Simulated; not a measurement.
**Ca(OH)2: pressure series**

Start from Ca(OH)2 (space group P-3m1, No. 164; a = 3.6233 Å, c = 5.0011 Å; layered).

Cell and atoms are relaxed at each pressure.

The values are results of PBE/PAW, without spin-orbit coupling, not measurements.

Notes on the quantities. enthalpy: H = E + PV relative to the base's energy.

```tsv
variant	band gap	c/a ratio	enthalpy	gap character	density
base	4.09 eV	1.380	–	direct at Γ	2.16 g/cm³
pressure −1 GPa	3.82 eV	1.462	-0.07 eV/atom	direct at Γ	1.99 g/cm³
pressure 3 GPa	4.42 eV	1.324	+0.20 eV/atom	direct at Γ	2.37 g/cm³
pressure 7 GPa	4.70 eV	1.296	+0.45 eV/atom	direct at Γ	2.54 g/cm³
pressure 15 GPa	5.13 eV	1.270	+0.91 eV/atom	direct at Γ	2.79 g/cm³
pressure 30 GPa	5.18 eV	1.250	+1.69 eV/atom	indirect, K → M	3.11 g/cm³
pressure 50 GPa	4.73 eV	1.237	+2.63 eV/atom	indirect, K → M	3.44 g/cm³
pressure 75 GPa	4.22 eV	1.208	+3.69 eV/atom	indirect, K → M	3.76 g/cm³
pressure 100 GPa	2.76 eV	0.703	+4.53 eV/atom	–	4.49 g/cm³
```

From pressure 100 GPa on, the axis ratios lie over 15 % from the base's, so the cell there is far from its starting form. Load acts through the strain it causes; cell and atoms are relaxed under it. Whether these cells are dynamically stable was not tested. Competing high-pressure phases were not computed. Along this pressure series the structure jumps between pressure 75 GPa and pressure 100 GPa; cells beyond that are another form of it. No dispersion term is included, though the crystal is made of layers, chains or molecules, so its spacings can come out too wide.
